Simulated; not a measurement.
Consider SiC in the zinc blende structure (space group F-43m, No. 216; a = 4.3797 Å). Axes: x, y, z lie along the cube axes.

(Cell as relaxed with PBE.)

Levels (PAW, earlier PAW set): PBE (420 eV, no spin-orbit coupling); r2SCAN (500 eV, without spin-orbit coupling).

Each level relaxes its own structure.

```
base                      PBE    r2SCAN
-------------------  --------  --------
volume per atom      10.50 Å³  10.34 Å³
lattice parameter a   4.380 Å   4.357 Å
band gap              1.37 eV   1.71 eV
```

It is then changed as follows: compressive biaxial strain of 1.21 % in the plane normal to [001], as in epitaxy on a mismatched substrate; the out-of-plane cell vector and the atoms relax.

```json
[
 {"quantity": "valley order (the lowest conduction-band minima on the path, energy above the VBM, named in the base's zone)", "PBE": "X along [010] 1.25 eV; X along [001] 1.44 eV", "r2SCAN": "X along [010] 1.59 eV; X along [001] 1.78 eV"},
 {"quantity": "valence-band top at Γ (three highest levels, from the VBM)", "PBE": "0.00, 0.00, -0.14 eV", "r2SCAN": "0.00, 0.00, -0.15 eV"},
 {"quantity": "mean in-plane stress (compression positive)", "PBE": "+5.4 GPa", "r2SCAN": "+5.8 GPa"},
 {"quantity": "volume per atom", "PBE": "10.33 Å³", "r2SCAN": "10.17 Å³"}
]
```

Both order the valleys alike; PBE's in-plane stress lies 0.4 GPa below r2SCAN's; PBE's volume per atom lies 0.16 Å³ above r2SCAN's (1.6 %). Neither level is exact; r2SCAN is the comparison here, not a measurement.

Semilocal Kohn–Sham gaps tend to fall short of experiment. No phonon test of stability was made.
